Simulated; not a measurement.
Results of PBEsol-D3(BJ) (PAW) for antifluorite Li2Te.

Run with plane-wave cutoff 520 eV, 10×10×10 k mesh, Fermi–Dirac smearing 0.01 eV, scalar-relativistic PAW data made under PBE.

Energies at three volumes about the minimum:

```json
[
 {"V (Å³/atom)": "20.444", "E − E_lowest (meV/atom)": "0.75"},
 {"V (Å³/atom)": "20.861", "E − E_lowest (meV/atom)": "0.00"},
 {"V (Å³/atom)": "21.278", "E − E_lowest (meV/atom)": "0.87"}
]
```

### Question
Fit a parabola by hand: where is the minimum, what lattice constant follows, and what is the bulk modulus?

### Answer
Slopes: (0.00 − 0.75)/(20.861 − 20.444) = -1.799 and (0.87 − 0.00)/(21.278 − 20.861) = 2.086 meV/Å³. Curvature E″ = 2 × (2.086 − (-1.799))/(21.278 − 20.444) = 9.317 meV/Å⁶. From the middle of the first interval, the slope vanishes at V0 = 20.6525 − (-1.799)/9.317 = 20.846 Å³/atom. B = V0 E″ = 20.846 × 9.317 meV/Å³ × 0.1602 GPa per meV/Å³ = 31.1 GPa. With 12 atoms in the cube, a = (12 × 20.846)^(1/3) = 6.301 Å. The full Birch–Murnaghan fit to all volumes gives V0 = 20.839 Å³/atom and B0 = 31.2 GPa.

Measured, for comparison: lattice constant a 6.517 Å (temperature not stated, no zero-point or thermal correction; as tabulated in Syrotyuk et al. (2015), arXiv:1510.06546).
